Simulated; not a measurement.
# NbP: Li interstitial (started 1.88 Å from the nearest host atom)

Take a 16-atom supercell of NbP (space group I4_1md, No. 109; a = 3.320 Å, c = 11.288 Å) at its relaxed geometry as the base.

Perturbation: one Li atom is added in an open site, starting 1.88 Å from the nearest host atom, atoms relaxed at fixed cell.

Calculations: plane-wave PAW DFT at the PBEsol level (unnamed code 420 eV), no spin-orbit coupling. Settings: 6×6×6 k-points, 0.05 eV Fermi–Dirac smearing.

The pressure goes from zero to 5.5 GPa and the largest displacement of a host atom from its site in the perfect cell comes out as 0.17 Å. The final site of the added atom comes out as 3 P at 2.04–2.05 Å and 6 Nb at 2.50–2.56 Å.

In so small a cell the defect repeats every few ångströms: this is an ordered compound, not a dilute defect. The cell with the added atom has no symmetry (P1), both at the start and after relaxation. All final runs are without spin polarisation. Gaps under 0.05 eV, about the width of the smearing, are given as zero. The defect cell is not spin-polarised.
